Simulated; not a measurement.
# InSe (P-6m2): band-edge transport data

Data:

```yaml
crystal:
  lattice:
    - [3.96013, 0.00000, 0.00000]
    - [-1.98006, 3.42957, 0.00000]
    - [0.00000, 0.00000, 16.12854]
  atoms:
    - { symbol: In, position: [0.00000, 0.00000, 0.58520] }
    - { symbol: In, position: [0.00000, 0.00000, 0.41480] }
    - { symbol: In, position: [0.33333, 0.66667, 0.91479] }
    - { symbol: In, position: [0.33333, 0.66667, 0.08521] }
    - { symbol: Se, position: [0.66667, 0.33333, 0.83483] }
    - { symbol: Se, position: [0.66667, 0.33333, 0.16517] }
    - { symbol: Se, position: [0.33333, 0.66667, 0.66505] }
    - { symbol: Se, position: [0.33333, 0.66667, 0.33495] }
```

All values below come from PBEsol+D3BJ, rigid bands (plane waves, PAW, scalar-relativistic). How the cell was made: cell and atoms relaxed with PBEsol+d3bj.

```
Property                                                                                                                                                             Result
---------------------------------------------------------------------------------------------------------------------------------------  ----------------------------------
band gap                                                                                                                                                            0.33 eV
electron conductivity mass (300 K, dilute)                                                                                               0.115 (x), 0.115 (y), 0.044 (z) mₑ
effective density of states N_c (300 K)                                                                                                                         5.3e17 cm⁻³
density-of-states mass, electrons                                                                                                                                  0.077 mₑ
Seebeck coefficient, n-type 1e19 cm⁻³, 300 K                                                                                                                       -57 μV/K
best n-type power factor at 300 K for τ = 10 fs (best axis; densities from 1e16 to 1e21 cm⁻³ tried, whether or not they can be reached)         9.5 μW/(cm·K²) at 3e20 cm⁻³
```

Rigid bands; masses and Seebeck coefficients take one relaxation time τ for all states and one kind of carrier; polarons and phonon drag are left out. Spin-orbit coupling is left out. Geometry: cell and atoms relaxed with PBEsol+D3(BJ).

Computed structure with no diffraction record at hand here (it may be known, metastable or hypothetical): InSe (P-6m2). PBEsol with a dispersion correction tends to overbind, so the cell can be several per cent short, in bad cases over ten, which usually narrows a gap: InSe (P-6m2).
